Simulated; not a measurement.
Take K$_{2}$Sn$_{2}$O$_{3}$ (space group R-3m, No. 166; a = 6.022 Å, c = 14.089 Å (hexagonal axes)) as the base.

One thing is altered: an isotropic linear strain of −2.47 %; the atoms relax in the strained cell.

Levels (PAW): PBEsol (420 eV, without spin-orbit coupling); r2SCAN (500 eV, no spin-orbit coupling); HSE06 (420 eV, no spin-orbit coupling).

At the geometry relaxed with PBEsol, these levels gave the following band gaps, in shuffled order: (a) 1.42 eV, (b) 0.73 eV, (c) 1.06 eV.

Question: Match each gap to its level.

Answer: (a) HSE06; (b) PBEsol; (c) r2SCAN.

Single points use the geometry relaxed with PBEsol. No phonon test of stability was made.
